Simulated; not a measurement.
Crystal: Ga2O3 (R-3c, corundum, 10 atoms a cell, 9.7 Å³ an atom); both levels run on this one cell.

Complex bands along the normal of (001) by the program (plane waves, PAW, no spin-orbit coupling). r2SCAN gives a gap of 3.50 eV and a slowest mid-gap decay of 0.244 1/Å.

### Question
What does PBE give on the same cell, and what does that do to the current through 2 nm?

### Answer
Gap 2.81 eV, κ = 0.212 1/Å. The mid-gap transmission through 2 nm changes by exp(2 × 20 × (0.244 − 0.212)) = a factor of 3.6 against r2SCAN.

The program is an electronic-structure code.
